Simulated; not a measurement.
Relaxation of the outer planes of the (110) surface of C54 TiSi2 in its 1x1 cell (cut with top plane 2 Si, bottom plane 2 Si), outermost plane spacing 0.68 Å in the ideal cut.

The numbers are results of PBE (plane waves to 420 eV, PAW), not measurements.

Model: 36-atom slab, Si24Ti12, 11.7 Å thick at the start, 8x5x1 mesh, Fermi-Dirac 0.1 eV, dipole correction, all atoms relaxed; start symmetry kept, larger cells not searched; no spin, no spin-orbit, no U.

| plane | atoms | bulk spacing to the next (Å) | relaxed spacing (Å) | change (%) | rumpling (Å) |
|---|---|---|---|---|---|
| 1 | 2 Si | 0.678 | 0.501 | -26.0 | 0.00 |
| 2 | 2 Ti | 0.678 | 0.614 | -9.3 | 0.00 |
